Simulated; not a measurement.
A user runs the unnamed code on VN (Fm-3m, 2 atoms in the cell) and asks whether the run is sound. The aim is a self-consistent single point with DFT, PBE, plane waves, PAW files.

Input:

Unnamed-code input:
```yaml
crystal:
  lattice:
    - [0.000000, 2.099177, 2.099177]
    - [2.099177, 0.000000, 2.099177]
    - [2.099177, 2.099177, 0.000000]
  atoms:
    - { symbol: V, position: [0.000000, 0.000000, 0.000000] }
    - { symbol: N, position: [0.500000, 0.500000, 0.500000] }
basis:
  ecutwfc: 105.0
kpoints:
  mp_grid: { grid: [11, 11, 11] }
hamiltonian:
  xc: pbe
  pseudopotentials: { paw: { folder: ./paw }, kind: paw }
scf:
  occupations: { method: fermi_dirac, width: 0.1 }
output:
  forces: true
  eigenvalues: true
  stress: true
```

Output, abridged:

```
WARN basis.ecutwfc = 105 eV is below the records' recommended cutoff, and the density's cutoff is lower with it unless basis.ecutrho_ratio is high enough to …
WARN dft: RAYON_NUM_THREADS=1 ignored (pool sized by the plan → 1); use --threads N
Pseudopotentials: kind: paw
Pseudopotential: V, paw, valence charge 13
Pseudopotential: N, paw, valence charge 5
Crystal: 2 atoms, lattice volume = 18.500 Å³
Basis set: ecut = 105 eV, 59 PW (Γ), exchange–correlation on 20×20×20 points (8 copies of the dense FFT grid, shifted against one another)
Bands: 13, of which v1, the nominal top of the filled ones, is band 9 counted from 1 (8 counted from 0)
Symmetry: 48 space group operations
Space group: Fm-3m (ITA 225), of the structure as read, at distance tolerance 2.6e-5 Å
k-points: 56 of 1331
Initial density: superposition of atomic densities (chi_scale 0.1, normalization cell, long waves kept (reshape's long-wave potential 0.00 eV rms))
Initial wavefunctions: pseudopotential atomic-orbital guess
Eigensolver: davidson
Functional: x = pbe(κ = 0.804, μ = 0.2195149727645171), c = pbe(β = 0.06672455060314922)
SCF iter   1: F=—  HF=-3229.723254 eV  |F-HF|=—  |Δ(HF+E_count)|=         —  Δρ=5.84e-1  dr2=3.87e1  ethr=3.10e-3  ⟨swp⟩=1.0  Hψ=5111  notcnv=0
all-band conjugate gradients solve this SCF's bands
automatic band count: the SCF goes on with 17 bands, as 13 were too few: the levels above may hold too much charge
preconditioner: auto → none
   [... lines left out ...]
SCF iter   6: F=—  HF=-3202.252645 eV  |F-HF|=—  |Δ(HF+E_count)|=   5.41e-3  Δρ=1.93e-4  dr2=6.74e-6  ethr=5.56e-10  ⟨swp⟩=7.4  Hψ=4103  notcnv=0
SCF iter   7: F=—  HF=-3202.252644 eV  |F-HF|=—  |Δ(HF+E_count)|=   1.24e-6  Δρ=9.04e-5  dr2=1.44e-6  ethr=1.97e-8  ⟨swp⟩=2.2  Hψ=1105  notcnv=0
SCF iter   8: F=-3202.252643 eV  HF=-3202.252643 eV  |F-HF|=5.75e-8  |Δ(HF+E_count)|=   3.09e-7  Δρ=2.12e-5  dr2=7.94e-8  ethr=5.56e-10  ⟨swp⟩=3.0  Hψ=2999  notcnv=0
SCF 1 converged in 8 iterations: F = -3202.252643 eV  dr2 = 7.94e-8
Free energy (F): -3202.252643 eV
Internal energy: -3202.221334 eV  (E = F + TS)
E sigma→0 (E₀):  -3202.236988 eV
Entropy (-TS):   -0.031310 eV (-15.655 meV/atom)
Fermi energy:    19.329243 eV
--- Forces (eV/Å), atoms counted from 1 ---
  atom   1  V     -0.00000000    -0.00000000    -0.00000000
  atom   2  N      0.00000000    -0.00000000     0.00000000
--- Stress (GPa, compression-positive) ---
      -31.704437       0.000000       0.000000
        0.000000     -31.704437       0.000000
        0.000000      -0.000000     -31.704437
  P = ⅓ Tr σ = -31.7044 GPa (-317.044 kbar)
  The stress holds the Pulay correction. Without it, at fixed plane waves, as pw.x and ABINIT print it: P = -1564.0254 GPa
```

Q: Is anything amiss in this input, and did it matter?

A: The run is not sound. The fault is a basis or grid far too coarse for these potentials. Far below the cutoff that the potentials were made for, the basis cannot represent the orbitals near the nuclei, and energies, forces and above all the stress go wrong. To fix it, restore the cutoff that the potentials need and check convergence. The run converged in 8 iterations without an error; against the sound input the free energy rises by 48.0 eV/atom and the pressure goes from -15.91 to -31.70 GPa. At a fixed set of plane waves, without the program's Pulay estimate, the pressure is -1564.03 GPa against -16.47 GPa.

An input that runs soundly differs in these lines (not the only fix; some lines may just follow from the change or write a value another way):
```diff
-basis:
-  ecutwfc: 105.0
```

With that input, the run converged in 7 iterations: free energy E − TS (on the zero of these files) -3298.3304 eV; Fermi level (on the code's own zero) 17.30 eV; pressure -15.91 GPa (DFT, PBE, plane waves, PAW files).

On the sound input: the starting cell comes from a database of computed structures (which also holds hypothetical and non-ambient phases and stackings), without a prior relaxation at this level. Its lattice was rescaled by a random factor within 2.5 % of one. Spin polarisation is off, so a magnetic state, if there is one, cannot be reached. With a pressure of about -16 GPa the cell is away from its equilibrium volume at this level. The unnamed code's pressure includes its estimate of the finite-basis (Pulay) stress. Without the estimate this run gives -16.47 GPa.
